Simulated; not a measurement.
Start of a relaxation of zinc blende ZnS, (110) cell, strained to Si -2.0% (held in plane at the lattice of Si strained by -2 %):

```
CELL_PARAMETERS angstrom
      3.79166     0.00000     0.00000
      0.00000     5.35800     0.00000
      0.00000     0.00000     3.89916
ATOMIC_POSITIONS crystal
  Zn 0.00000 0.00000 0.00000
  S  0.50000 0.25000 0.00000
  Zn 0.50000 0.50000 0.50000
  S  0.00000 0.75000 0.50000
```

The numbers are results of PBE (plane waves to 420 eV, PAW), not measurements. Scalar-relativistic, without spin–orbit coupling. Its k-point mesh 8×6×8, Fermi–Dirac width 0.01 eV.

Held fixed: cell quantities a, b, angles; free forces relaxed under 0.01 eV/Å.

What does it relax into, and how much energy is released?

The energy falls by 0.004 eV, and the end has space group Imm2, which the start had and the run cannot lower.

```
CELL_PARAMETERS angstrom
      3.79166     0.00000     0.00000
      0.00000     5.35800     0.00000
      0.00000     0.00000     3.89368
ATOMIC_POSITIONS crystal
  Zn 0.00000 0.99761 0.00000
  S  0.50000 0.25239 0.00000
  Zn 0.50000 0.49761 0.50000
  S  0.00000 0.75239 0.50000
```
